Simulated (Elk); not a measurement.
A self-consistent single point of ZnS (R3m, 2 atoms in the cell) with Elk.

Level of theory: PBE, all-electron FP-LAPW, Elk's shipped species files, APW+lo basis with extra local orbitals (Elk 10.2.4).

```xyz
2
Lattice="0.0000 2.7185 2.7185 2.7185 0.0000 2.7185 2.7185 2.7185 0.0000" Properties=species:S:1:pos:R:3 pbc="T T T"
Zn     0.0289     0.0289     0.0289
S      1.3593     1.3593     1.3593
```

Reference input (self-consistent single point, DFT, PBE, all-electron FP-LAPW, Elk's shipped species files, APW+lo basis with extra local orbitals): xctype = 20; rgkmax = 7.5; swidth = 0.000734986 Ha; ngridk = 4 4 4; gmaxvr = 16 1/bohr; nxlo = 2; lorbcnd = true; rmtscf = 0.89; lmaxi = 3; maxscl = 100. This run's input differs from it in these lines:

```diff
@@ -27,2 +27,8 @@
 
+epspot
+  3.7e-11
+
+epsengy
+  3.7e-09
+
 maxscl
```

Output, abridged:

```
│ Self-consistent loop started │
│ Loop number : 1 │
 total energy                :     -2196.16857711
│ Loop number : 2 │
 total energy                :     -2196.27140810
RMS change in Kohn-Sham potential (target) :   0.3367451653     (  0.3700000000E-10)
Absolute change in total energy (target)   :   0.1028309910     (  0.3700000000E-08)
│ Loop number : 3 │
 total energy                :     -2196.07293591
RMS change in Kohn-Sham potential (target) :   0.3286070546     (  0.3700000000E-10)
Absolute change in total energy (target)   :   0.1727644424     (  0.3700000000E-08)
│ Loop number : 4 │
   [... lines left out ...]
Absolute change in total energy (target)   :   0.1875810085E-06 (  0.3700000000E-08)
│ Loop number : 98 │
 total energy                :     -2195.48081388
RMS change in Kohn-Sham potential (target) :   0.1037619898E-08 (  0.3700000000E-10)
Absolute change in total energy (target)   :   0.4897674444E-07 (  0.3700000000E-08)
│ Loop number : 99 │
 total energy                :     -2195.48081387
RMS change in Kohn-Sham potential (target) :   0.7459595631E-09 (  0.3700000000E-10)
Absolute change in total energy (target)   :   0.1332318789E-07 (  0.3700000000E-08)
│ Loop number : 100 │
Reached self-consistent loops maximum

Energies :
 Fermi                       :     0.150438275834
 total energy                :     -2195.48081388

Density of states at Fermi energy :   0.1360562174E-06
 (states/Hartree/unit cell)

Estimated indirect band gap :   0.7047273818E-01
 from k-point      1 to k-point      1
Estimated direct band gap   :   0.7047273818E-01
 at k-point      1

Charges :
 core                        :    22.00000000
 valence                     :    24.00000000
 interstitial                :    3.824433701
 muffin-tins (core leakage)
  species :    1 (Zn)
   atom    1                 :    28.40401985     (  0.3945607682E-03)
  species :    2 (S)
   atom    1                 :    13.77154645     (  0.3469921783E-03)
 total in muffin-tins        :    42.17556630
 total calculated charge     :    45.98933709
 total charge                :    46.00000000
 error                       :   0.1066290759E-01

│ Self-consistent loop stopped │
```

The run ended unconverged after 100 iterations. 

The starting cell has typed, rounded lattice constants, without a prior relaxation at this level. Its lattice was rescaled by up to half a per cent. One atom was moved a little off its site on purpose. Values depend on the basis (sphere radii, cutoffs, local orbitals), which need not be converged.

Cost on one core of a shared machine: roughly 80 s.
